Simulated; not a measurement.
A set of related cells and their Pb–Pb–Pb angle.

Cell A: a sheet of composition Pb2, 2 atoms, hexagonal cell of 5.19 Å (23.3 Å²), symmetry P6/mmm, 0.0 Å thick under 16 Å of vacuum, in-plane vectors relaxed; planes from bottom to top: Pb2, all atoms in one plane; a model cell; spin state with PBE: run without spin, k-point mesh 18×18×1.
```
Pb
1.0
    5.19155     0.00000     0.00000
   -2.59577     4.49601     0.00000
    0.00000     0.00000    16.00000
Pb
2
Direct
  0.33333   0.66667   0.50000
  0.66667   0.33333   0.50000
```

Cell B: a sheet of composition Pb2, 2 atoms, hexagonal cell of 4.93 Å (21.1 Å²), symmetry P-3m1, 0.9 Å thick under 16 Å of vacuum, in-plane vectors relaxed; planes from bottom to top: Pb × 2; a model cell; spin state with PBE: run without spin, k-point mesh 18×18×1.
```xyz
2
Lattice="4.9323 0.0000 0.0000 -2.4662 4.2715 0.0000 0.0000 0.0000 17.1026" Properties=species:S:1:pos:R:3 pbc="T T T"
Pb     0.0000     2.8477     9.0215
Pb     2.4662     1.4238     8.0811
```

Plane-wave PAW calculations with the program, its default PAW set. Each column's cells are at rest at that level. Cell A started flat and its symmetry kept it so, which fixes its angle; only its lattice constant could relax. In cell B the buckling, and with it the angle, was free to relax. Neither structure is proven lowest. The meshes named are those of the closing points. Atoms count as bonded under 1.18 times the sum of their covalent radii (1.35 for H and a metal); two metal atoms count in their first shell alone, so each Pb here has three bonded neighbours. Mean, with the range where angles differ.

Values (°):

```json
[
 {"system": "A", "PBE": "120.0", "r2SCAN (own geometry)": "120.0"},
 {"system": "B", "PBE": "110.6", "r2SCAN (own geometry)": "110.6"}
]
```

With PBE the value of A exceeds that of B by 9.4°. With r2SCAN (own geometry) the value of A exceeds that of B by 9.4°.
